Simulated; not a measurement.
A self-consistent single point of SnO (P1, 4 atoms in the cell) with the unnamed code.

Level of theory: PBE0, default PAW files made with PBE (plane waves; the unnamed code).

```
CELL_PARAMETERS angstrom
      3.81370     0.00000     0.00000
      0.00000     3.81370     0.00000
      0.00000     0.00000     4.88691
ATOMIC_POSITIONS crystal
  Sn 0.99942 0.49014 0.23622
  Sn 0.49885 0.00336 0.75788
  O  0.50405 0.50601 0.00927
  O  0.99768 0.00049 0.99662
```

Reference input (self-consistent single point, DFT, PBE0, plane waves, default PAW files made with PBE): basis.ecutwfc = 420 eV; kpoints.mp_grid.grid = 4 4 3; kpoints.mp_grid.shift = 0.5 0.5 0.5; hamiltonian.xc = pbe0; hamiltonian.pseudopotentials = {kind: paw} (the program's default PAW files); scf.occupations.method = gaussian; scf.occupations.width = 0.02 eV. This run's input differs from it in these lines:

```diff
@@ -14,3 +14,3 @@
   mp_grid:
-    grid: [4, 4, 3]
+    grid: [6, 6, 5]
     shift: [0.5, 0.5, 0.5]
```

Output, abridged:

```
   [... inner SCF lines left out ...]
SCF 1 stopped early in 4 iterations: F = -13183.360014 eV  dr2 = 1.92e-5
Functional: x = 0.75 pbe(κ = 0.804, μ = 0.2195149727645171) + 0.25 exact, c = pbe(β = 0.06672455060314922)
Exchange kernel: α = 0.2500, full range, Wigner–Seitz truncation, v(0) = 18738.6604 eV·Å³, q-mesh 6×6×5, nearest image of the exchange supercell L = 22.88 Å, …
SCF 2 stopped early in 8 iterations: F = -13189.576855 eV  dr2 = 5.60e-6
hybrid outer 1: dexx = +2.522e-2 eV, tail = 1.45e-4 eV
   [... lines left out ...]
hybrid outer 2: dexx = +3.597e-6 eV, tail = 8.24e-8 eV, Δε = 4.07e-3 eV (about 1.38e-4 eV left of the loop's levels), ΔF = 3.10e-2 eV/Å (tail 4.75e-3)
Exchange kernel: α = 0.2500, full range, Wigner–Seitz truncation, v(0) = 18738.6604 eV·Å³, q-mesh 6×6×5, nearest image of the exchange supercell L = 22.88 Å, …
SCF 4 converged in 3 iterations: F = -13189.576072 eV  dr2 = 2.08e-10
hybrid outer 3: dexx = +4.816e-9 eV, tail = 5.59e-10 eV, Δε = 9.54e-5 eV (about 8.37e-6 eV left of the loop's levels), ΔF = 2.56e-4 eV/Å (tail 2.52e-4)
solve of the band table under the exchange operator …
hybrid SCF converged: 3 outer / 17 inner (+4 warm-up), last move |dexx| = 4.82e-9 eV, tail = 5.59e-10 eV
Stability not checked (fock_operator)
Free energy (F): -13189.576072 eV
Frozen-core exchange: fock
Internal energy: -13189.576072 eV  (E = F + TS)
E sigma→0 (E₀):  -13189.576072 eV
Fermi energy:    9.895622 eV
--- Forces (eV/Å), atoms counted from 1 ---
   [... lines left out ...]
  atom   4  O      0.13480596     0.05228204    -0.01387020
--- Stress (GPa, compression-positive) ---
       -1.182271       0.002724       0.106672
        0.002724      -2.518067       0.380322
        0.106672       0.380322      -2.117110
  P = ⅓ Tr σ = -1.9391 GPa (-19.391 kbar)
  The stress holds the Pulay correction. Without it, at fixed plane waves, as pw.x and ABINIT print it: P = -2.3009 GPa
```

The run converged, with 21 iterations in all over 4 SCF loops. Against the reference run the free energy hardly moves (within 1 meV/atom), the pressure moves little (-1.93 to -1.94 GPa), the largest force goes from 0.848 to 0.834 eV/Å and the gap on the mesh goes from 2.399 to 1.590 eV.

The starting cell comes from a database of computed structures (which also holds hypothetical and non-ambient phases and stackings), without a prior relaxation at this level. Its atoms were displaced at random from the sites of space group no. 129. The unnamed code's pressure includes its estimate of the finite-basis (Pulay) stress. The shifted mesh does not hold Γ, so a gap read on it misses any band edge there.

Cost on one core of a shared machine: roughly 7 min.

Keys are those of the unnamed code.
